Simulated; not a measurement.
A periodic model of amorphous Si$_{24}$O$_{48}$H$_{2}$:

```xyz
74
Lattice="10.5917 0.0000 0.0000 0.0000 10.5917 0.0000 0.0000 0.0000 10.5917" Properties=species:S:1:pos:R:3 pbc="T T T"
Si     3.1166     8.4883    10.0045
Si     5.9308     4.7860    10.0258
Si     6.8692     6.4295     7.5435
Si     8.8208    10.2954     6.2829
Si     8.3012     2.7222     0.0097
Si     3.6495     9.7641     3.0413
Si     2.0184     2.7309     9.0495
Si     9.3012     0.9308     3.3845
Si     3.8212     0.8377    10.1218
Si     3.1113     7.1831     4.2460
Si     2.1101     8.1480     6.9977
Si     4.0461     4.3406     3.9967
Si     1.8336     3.2228     6.1138
Si     3.0886     0.3732     5.7424
Si     3.4467     3.4216     0.9197
Si     6.6680     3.9222     5.6403
Si     9.7697     4.6524     4.9973
Si     6.0847     0.9695     5.9357
Si     5.5557     9.5830     0.5242
Si     9.6289     3.1345     2.5823
Si     9.6755     7.3052     6.6442
Si     8.3553    10.5009     0.7782
Si     9.8923     1.0140     8.9802
Si     1.3028     8.1303     1.8783
O      1.9025     7.0984     3.1720
O      3.3711     0.3910     4.1266
O      2.1990     7.6444     0.4316
O      8.5068     6.6153     7.6297
O      5.3430     0.2655    10.0695
O      9.9580     4.5164     3.3643
O      2.9804     3.8653     5.1424
O      4.7360     8.3233    10.4463
O      6.3343     5.1790     6.6377
O      7.1277     3.8404    10.3695
O      8.9925     8.6882     6.1078
O      0.7903     1.6529     9.1344
O      6.0819     7.7692     7.1212
O      4.5710     4.4639     0.1520
O      7.6435     1.4028     0.6809
O      9.9171     6.2074     5.4545
O      0.5184     7.7393     7.2949
O      9.3536     0.3949     4.9058
O      3.4122     1.8614     8.9117
O      7.2172    10.5447     6.5905
O      0.3253     3.7029     5.6824
O      6.4428     2.5032     6.4275
O      0.0458     1.8373     2.8905
O      8.3256     2.2904     3.2087
O      2.8311    10.1352    10.0831
O      4.5820     0.5638     6.4420
O      4.9256     9.9778     1.9925
O      4.0506     8.4990     4.0060
O      9.5072    10.5331    10.1814
O      3.5296     3.8435     2.4908
O      8.9554    10.3571     2.2954
O      8.2557     4.1136     5.3156
O      6.2529     5.9887     9.0669
O      4.1470     5.9390     4.0147
O      6.2915     0.7563     4.3322
O      2.0558     1.6119     6.0616
O      3.8015     1.8336     0.8666
O      9.3987     3.4372     0.9879
O      8.8940     2.3270     9.1421
O      1.9504     3.6691     7.7115
O      7.1875     9.3671     0.5804
O      2.1520     3.5918    10.4850
O      2.2688     9.5291     2.2475
O      5.5956     3.8492     4.3666
O      2.6383     7.1264     5.8348
O      2.8892     8.0259     8.4320
O      2.3172     9.6691     6.3895
O      9.6878     0.3040     7.5334
H      6.5323     8.6245     7.0002
H      6.1363     1.4967     3.7265
```

Method: PBE, scalar-relativistic without spin-orbit coupling (plane waves to 420 eV, PAW). The usual formal charges leave 2 electrons over, so the level spacing at the Fermi energy parts defect or band states and needn't be the band gap. The runs were spin-unpolarised, which forces all electrons into pairs. Dangling bonds can hold unpaired electrons, and such a state could have other bond lengths and charges at the defects.

A CHGNet melt-quench gave the starting glass, which DFT then relaxed. O atoms were pushed apart under 1.9 Å during the dynamics, to hinder bonds among them. The hot cell started wider than the set density and was brought back towards it in steps. It is the lowest in DFT energy of 2 quenches. It is a model cell: composition and starting density were chosen by hand, and all elements were melted together. No dispersion term was used. Its density started from a set value of 2.02 and ended at 2.02 g/cm³. The simulated quench (nominally 390 K/ps over its main leg) is rapid and tends to freeze in more defects than a deposited or slowly cooled glass has. One small periodic cell is one sample of the glass; other quenches scatter about these values. The volume was held where the preparation left it, at a PBE pressure of -1.7 GPa (tension). Stress components on the final sampling reach 2.7 GPa. On a 2×2×2 Γ-centred mesh force components of up to 0.35 eV/Å stay, since the relaxation ran on the zone centre alone.

Bonds are counted up to Si-Si 2.60 Å, Si-O 1.94 Å, Si-H 1.70 Å, O-O 1.58 Å, O-H 1.16 Å, H-H 0.90 Å. Two cations that share two anions don't count as bonded, nor two that share one unless they lie closer than Si-Si 2.38 Å.

### Question
Give the coordination numbers, mean bond lengths and angles.

### Answer

| Item | Result |
|---|---|
| Mean coordination of Si by anions | 3.92 (2 with 3, 22 with 4) |
| Mean coordination of O | 2.00 (48 with 2) |
| Mean coordination of H | 1.00 (2 with 1) |
| Mean Si-O bond | 1.646 Å (spread 0.031 Å, 94 counted) |
| Mean O-H bond | 0.972 Å (spread 0.003 Å, 2 counted) |
| Bond angle at Si | mean 109.4°, spread 5.4° |
| Bond angle at O | mean 137.0°, spread 17.8° |

### Question
Which atoms depart from the most common coordination of their element?

### Answer
Si2 has 3 (O34 1.56 Å, O38 1.57 Å, O57 1.57 Å); Si24 has 3 (O67 1.74 Å, O25 1.76 Å, O27 1.77 Å).

### Question
List the pairs of like atoms that count as bonded by the rules above.

### Answer
There are none by these rules.

### Question
What Bader charges do the atoms carry, from a run on the zone centre alone?

### Answer
Means (range): Si +3.21 e (+1.88 to +3.29), O -1.63 e (-1.65 to -1.41), H +0.62 e (+0.61 to +0.62).
```csv
atom,charge (e)
Si1,+3.25
Si2,+3.17
Si3,+3.27
Si4,+3.29
Si5,+3.28
Si6,+3.26
Si7,+3.27
Si8,+3.25
Si9,+3.26
Si10,+3.26
Si11,+3.28
Si12,+3.29
Si13,+3.29
Si14,+3.28
Si15,+3.27
Si16,+3.28
Si17,+3.29
Si18,+3.27
Si19,+3.26
Si20,+3.24
Si21,+3.28
Si22,+3.27
Si23,+3.28
Si24,+1.88
O25,-1.65
O26,-1.64
O27,-1.64
O28,-1.64
O29,-1.64
O30,-1.63
O31,-1.65
O32,-1.64
O33,-1.65
O34,-1.65
O35,-1.65
O36,-1.64
O37,-1.42
O38,-1.63
O39,-1.64
O40,-1.64
O41,-1.64
O42,-1.65
O43,-1.64
O44,-1.63
O45,-1.65
O46,-1.64
O47,-1.62
O48,-1.63
O49,-1.64
O50,-1.64
O51,-1.64
O52,-1.65
O53,-1.64
O54,-1.63
O55,-1.64
O56,-1.65
O57,-1.62
O58,-1.64
O59,-1.41
O60,-1.64
O61,-1.63
O62,-1.64
O63,-1.64
O64,-1.63
O65,-1.63
O66,-1.62
O67,-1.65
O68,-1.64
O69,-1.64
O70,-1.64
O71,-1.65
O72,-1.64
H73,+0.62
H74,+0.61
```
